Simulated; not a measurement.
GaN: pressure series

The parent structure is GaN (space group Pnma, No. 62).

```
CELL_PARAMETERS angstrom
      6.06454     0.00000     0.00000
      0.00000     3.29546     0.00000
      0.00000     0.00000     5.40893
ATOMIC_POSITIONS crystal
  Ga 0.66788 0.75000 0.90225
  Ga 0.83212 0.25000 0.40225
  Ga 0.33212 0.25000 0.09775
  Ga 0.16788 0.75000 0.59775
  N  0.32834 0.75000 0.89972
  N  0.17166 0.25000 0.39972
  N  0.67166 0.25000 0.10028
  N  0.82834 0.75000 0.60028
```

Cell and atoms are relaxed at each pressure.

Calculations: Kohn–Sham DFT with the PBE functional, run with PAW and 420 eV plane waves, no SOC.

Notes on the quantities. electron mass: principal values.

```csv
change,density,gap character,electron mass
base,5.14 g/cm³,direct at Γ,"0.16, 0.20, 0.20 mₑ"
P = −2 GPa,5.06 g/cm³,direct at Γ,"0.16, 0.19, 0.20 mₑ"
P = −1 GPa,[?],direct at Γ,[?]
P = 0.3 GPa,5.16 g/cm³,direct at Γ,"0.16, 0.20, 0.20 mₑ"
P = 0.7 GPa,5.17 g/cm³,direct at Γ,"0.17, 0.20, 0.20 mₑ"
P = 1.5 GPa,5.21 g/cm³,direct at Γ,"0.17, 0.20, 0.21 mₑ"
P = 3 GPa,5.28 g/cm³,direct at Γ,"0.17, 0.20, 0.21 mₑ"
P = 5 GPa,5.39 g/cm³,direct at Γ,"0.18, 0.20, 0.21 mₑ"
P = 7.5 GPa,5.56 g/cm³,"indirect, Y–Γ (62 % along) → Γ","0.18, 0.21, 0.22 mₑ"
P = 10 GPa,5.83 g/cm³,"indirect, Y–Γ (75 % along) → Γ","0.18, 0.20, 0.21 mₑ"
```

Question: Complete the table.

Answer: 
- P = −1 GPa, density: 5.10 g/cm³
- P = −1 GPa, electron mass: 0.16, 0.19, 0.20 mₑ

Effective masses come from finite differences of ±0.01 Å⁻¹. One number stands for values within 4 % of each other. Each relaxation kept the symmetry of its starting cell; stability was not tested. GaN in this structure type is a model phase that may not exist. This is not the ambient-pressure structure of GaN.
